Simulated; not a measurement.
Base system: TiAl (space group P4/mmm, No. 123; a = 2.824 Å, c = 4.071 Å). Axes: x, y, z lie along a, b, c of the conventional cell.

Structures relaxed with the program, PBE, PAW, cutoff 420 eV, without spin-orbit coupling.

Base:

Simulated powder pattern, Co Kα, λ = 1.79026 Å (kinematic, ideal powder, no thermal factors, no anomalous dispersion; the 14 strongest lines at most, above 2 %, up to 2θ = 90°):

| 2θ (°) | I/Imax (%) | hkl |
|---|---|---|
| 25.41 | 9.2 | (001) |
| 36.96 | 6.9 | (100) |
| 45.38 | 100 | (101) |
| 52.18 | 16 | (002) |
| 53.26 | 31 | (110) |
| 59.90 | 2.8 | (111) |
| 65.65 | 2.0 | (102) |
| 77.80 | 19 | (112) |
| 78.67 | 9.3 | (200) |

After one change:

Simulated powder pattern, Co Kα, λ = 1.79026 Å (kinematic, ideal powder, no thermal factors, no anomalous dispersion; the 14 strongest lines at most, above 2 %, up to 2θ = 90°):

| 2θ (°) | I/Imax (%) |
|---|---|
| 25.46 | 18 |
| 36.96 | 6.9 |
| 37.03 | 6.8 |
| 43.83 | 56 |
| 45.41 | 100 |
| 47.07 | 45 |
| 52.29 | 33 |
| 53.32 | 61 |
| 58.64 | 3.1 |
| 61.30 | 2.6 |
| 75.56 | 21 |
| 78.67 | 9.4 |
| 78.86 | 9.3 |
| 80.28 | 18 |

Name the change that was made.
A. uniaxial strain ε_xx = −3.71 %
B. strain tensor (xx, yy, zz, yz, xz, xy) = (+0.09, −0.94, +0.82, +0.15, +1.76, +0.17) %
C. biaxial strain −1.20 %, plane normal [001], relaxed out of plane
D. tensor shear ε_xz = −3.60 %

D, tensor shear ε_xz = −3.60 %. Its volume per atom is 16.21 Å³ against 16.24 Å³, and its space group is P2/m (No. 10).

Stability against distortions was not tested. All final runs are without spin polarisation.
